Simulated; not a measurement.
Starting structure for a constructed model of the (0001) surface of hcp Co, ferromagnetic, (√3x√3)R30° layer of Te, one a cell, in the other hollow (bottom of the slab: a bare face, its two planes held).

```
CELL_PARAMETERS angstrom
      3.73938     2.15893     0.00000
     -3.73938     2.15893     0.00000
      0.00000     0.00000    28.50000
ATOMIC_POSITIONS crystal
  Co 0.33333 0.00000 0.28182
  Co 0.66667 0.66667 0.28182
  Co 0.00000 0.33333 0.28182
  Co 0.33333 0.33333 0.35256
  Co 0.66667 0.00000 0.35256
  Co 0.00000 0.66667 0.35256
  Co 0.33333 0.00000 0.42331
  Co 0.66667 0.66667 0.42331
  Co 0.00000 0.33333 0.42331
  Co 0.33333 0.33333 0.49406
  Co 0.66667 0.00000 0.49406
  Co 0.00000 0.66667 0.49406
  Co 0.33333 0.00000 0.56481
  Co 0.66667 0.66667 0.56481
  Co 0.00000 0.33333 0.56481
  Co 0.33333 0.33333 0.63555
  Co 0.66667 0.00000 0.63555
  Co 0.00000 0.66667 0.63555
  Te 0.33333 0.66667 0.71818
```

These are PBE (plane waves to 420 eV, PAW) values and carry that method's errors.

Set-up: 19 atoms, 12.4 Å thick at the start; mesh 10x10x1; 0.1 eV smearing; dipole correction on; 6 atoms held, the rest relaxed; start symmetry kept, larger cells not searched; spin-polarised, no spin-orbit, no U. Held atoms (counted from 1): 1, 2, 3, 4, 5, 6.

Problem. Which atoms move most when this structure relaxes, how far, and what energy is gained?

Solution. the energy falls by 0.38 eV. The run ends with a moment of 29.0 μB a cell. In PBE it is, or lies within 0.01 eV a 1x1 cell of, the lowest of the 2 structures of its composition computed so far; larger cells were not tried. Moves over a fifth of the largest (Å, atoms counted from 1):

| atom | Δx | Δy | Δz |
|---|---|---|---|
| Te19 | 0.00 | 0.00 | -0.32 |

Path of the relaxation:

```json
[
 {"step": "1", "E − E_final (eV)": "0.376", "largest force component (eV/Å)": "2.017"},
 {"step": "2", "E − E_final (eV)": "0.053", "largest force component (eV/Å)": "0.777"},
 {"step": "3", "E − E_final (eV)": "0.010", "largest force component (eV/Å)": "0.330"},
 {"step": "4", "E − E_final (eV)": "0.001", "largest force component (eV/Å)": "0.044"},
 {"step": "5", "E − E_final (eV)": "0.000", "largest force component (eV/Å)": "0.009"}
]
```
